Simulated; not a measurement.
Base system: PbTiO₃ (space group P4mm, No. 99; a = 3.860 Å, c = 4.260 Å).

Now apply this change: a hydrostatic pressure of 18 GPa.

Levels (PAW): PBEsol (420 eV, scalar-relativistic without spin-orbit coupling); PBEsol+SOC (420 eV, spin-orbit coupling included).

The geometry is relaxed with PBEsol.

```
Property                             Result
--------------------------  ---------------
PBEsol gap character        indirect, X → Z
PBEsol smallest direct gap          1.48 eV
PBEsol pressure                   18.00 GPa
PBEsol band gap                     1.43 eV
```

With PBEsol+SOC at the same geometry, the gap character stays indirect, X → Z; the smallest direct gap falls by 0.03 eV (1.48 eV → 1.45 eV); the pressure drops by 0.14 GPa, from 18.00 GPa to 17.86 GPa; the band gap falls by 0.026 eV to 1.41 eV.

Single points use the geometry relaxed with PBEsol. The spin-orbit shifts are approximate. With Pb present, leaving out spin-orbit coupling can change the band edges. Load acts through the strain it causes; cell and atoms are relaxed under it. Stability against distortions was not tested. No other phases were tried under pressure. The runs without spin-orbit coupling are not spin-polarised.
